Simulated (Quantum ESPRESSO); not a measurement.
# Refining one setting for Al4C3 (R-3m, 7 atoms in the cell)

```yaml
crystal:
  lattice:
    - [1.66651, 0.96216, 8.30521]
    - [-1.66651, 0.96216, 8.30521]
    - [0.00000, -1.92433, 8.30521]
  atoms:
    - { symbol: Al, position: [0.86988, 0.86988, 0.86988] }
    - { symbol: Al, position: [0.13012, 0.13012, 0.13012] }
    - { symbol: Al, position: [0.70649, 0.70649, 0.70649] }
    - { symbol: Al, position: [0.29351, 0.29351, 0.29351] }
    - { symbol: C, position: [0.78328, 0.78328, 0.78328] }
    - { symbol: C, position: [0.21672, 0.21672, 0.21672] }
    - { symbol: C, position: [0.00000, 0.00000, 0.00000] }
```

Method of the run: PBEsol, GBRV 1.5 ultrasoft (PBESOL) pseudopotentials (plane waves; Quantum ESPRESSO 7.5).

The starting cell comes from a database of computed structures (which also holds hypothetical and non-ambient phases and stackings), without a prior relaxation at this level.

Held fixed: ecutwfc = 40 Ry; ecutrho = 200 Ry; occupations = fixed; potentials = {Al: al_pbesol_v1.uspp.F.UPF, C: c_pbesol_v1.2.uspp.F.UPF}; K_POINTS = automatic 8 8 8 0 0 0; nbnd = 18.

ΔF is the free energy per atom less that of the last row (7.3e-14 Ry).

| conv_thr | ΔF (meV/atom) | pressure (GPa) | largest force (eV/Å) | gap on the mesh (eV) | iterations |
|---|---|---|---|---|---|
| 0.0073 Ry | 0.80 | 0.88 | 0.108 | 1.163 | 6 |
| 0.00073 Ry | 0.80 | 0.88 | 0.108 | 1.163 | 6 |
| 7.3e-05 Ry | 0.01 | 0.91 | 0.074 | 1.243 | 8 |
| 7.3e-06 Ry | 0.01 | 0.91 | 0.074 | 1.243 | 8 |
| 7.3e-07 Ry | 0.00 | 0.90 | 0.073 | 1.249 | 9 |
| 7.3e-08 Ry | 0.00 | 0.90 | 0.073 | 1.249 | 9 |
| 1e-08 Ry | 0.00 | 0.89 | 0.073 | 1.248 | 11 |
| 7.3e-10 Ry | 0.00 | 0.89 | 0.073 | 1.248 | 11 |
| 7.3e-12 Ry | 0.00 | 0.89 | 0.073 | 1.248 | 14 |
| 7.3e-14 Ry | 0.00 | 0.89 | 0.073 | 1.248 | 15 |

Gap on the mesh within 0.01 eV of the last row: from conv_thr = 7.3e-05 Ry on; the one before it is off by 0.085 eV. The value it settles on is 1.248 eV at this level of theory and with the other settings as held.

Largest force within 0.02 eV/Å of the last row: from conv_thr = 7.3e-05 Ry on; the one before it is off by 0.035 eV/Å. The value it settles on is 0.073 eV/Å at this level of theory and with the other settings as held.

The gap is read on the k-point mesh of the run and can differ from the gap over the whole zone at this level.
